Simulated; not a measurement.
# Ag under a change: Cu on a Ag site, symmetric start

Take a 12-atom supercell of Ag in the fcc (Cu type) structure (space group Fm-3m, No. 225; a = 4.149 Å) at its relaxed geometry as the base.

The change: a neutral Cu on a Ag site, symmetric start, atoms relaxed at fixed cell.

Method: PBE (plane waves to 420 eV, PAW, scalar-relativistic without spin-orbit coupling). Γ-centred 7×5×7 mesh, Fermi–Dirac width 0.05 eV.

```json
[
 {"quantity": "pressure", "base": "0.0 GPa", "changed": "-2.2 GPa", "shift": "-2.2 GPa"},
 {"quantity": "energy gained by relaxation", "base": "–", "changed": "0.03 eV", "shift": "–"},
 {"quantity": "largest displacement of a host atom from its site in the perfect cell", "base": "–", "changed": "0.05 Å", "shift": "–"}
]
```

In so small a cell the defect repeats every few ångströms: this is an ordered compound, not a dilute defect. The defect started on the symmetric site and kept its symmetry, so it may sit on a saddle. The final runs are not spin-polarised. The defect cell is not spin-polarised.

The program is a first-principles code.
